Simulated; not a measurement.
We consider InSBr (model structure, from the BiTeI type, P3m1, No. 156), described by PBEsol (plane waves, PAW).

Settings: plane-wave cutoff 520 eV, 12×12×6 k mesh (along the axes of the cell as run), Fermi–Dirac smearing 0.01 eV, scalar-relativistic PAW data made under PBE.

Cell (relaxed with PBE-D3(BJ)):

InBrS is taken in the trigonal space group P3m1 (No. 156), Pearson symbol hP3. Lattice parameters: a = b = 3.849 Å, c = 6.093 Å, α = β = 90.00°, γ = 120.00°. In on 1a has 3 S at 2.533 Å and 3 Br at 2.890 Å (octahedral). S on 1c has 3 In at 2.533 Å (trigonal pyramidal). Br on 1b sees 3 In at 2.890 Å (trigonal pyramidal). (Neighbours: up to the widest gap in distance over summed covalent radii, below 1.35, at either atom; cation-cation and far metal-metal contacts left out.)

Question: What does this level give for the band gap and smallest direct gap on the k points sampled?

Answer: 
band gap: 1.97 eV
smallest direct gap on the k points sampled: 2.01 eV

Note: the cell keeps the symmetry of its start, so it can be a saddle point; cell and atoms aren't relaxed at this level (largest force 0.19 eV/Å, pressure -0.9 GPa); the spacing of the layers is that of the PBE-D3(BJ) relaxation, which includes dispersion.

Spin–orbit coupling is not included.

Computed values are for the static lattice.

A model structure was made by putting elements into a prototype or built by hand; it is no filed structure, need not be a known phase, and can be a saddle point held by its symmetry.
